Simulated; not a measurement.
The reference is KTaO3 in the cubic perovskite structure (space group Pm-3m, No. 221).

```
KTaO3
1.0
    4.02436     0.00000     0.00000
    0.00000     4.02436     0.00000
    0.00000     0.00000     4.02436
K Ta O
1 1 3
Direct
  0.00000   0.00000   0.00000
  0.50000   0.50000   0.50000
  0.50000   0.00000   0.50000
  0.00000   0.50000   0.50000
  0.50000   0.50000   0.00000
```

Cartesian axes are those of the cell as printed.

The values are results of PBE, PAW, 420 eV (no spin-orbit coupling), not measurements.

Base values:

```
Quantity    Value
--------  -------
Band gap  2.16 eV
```

One thing is altered: tensor shear ε_xy = +2.00 % (engineering shear γ = 0.0400); the atoms relax in the strained cell.

Task: How does this affect the band gap?

Result: The band gap shrinks by 0.08 eV (2.16 eV → 2.08 eV).

Task: What happens to the energy relative to the base?

Result: The energy increases by 6.5 meV/atom.

With Ta present, leaving out spin-orbit coupling can change the band edges. Stability against distortions was not tested.
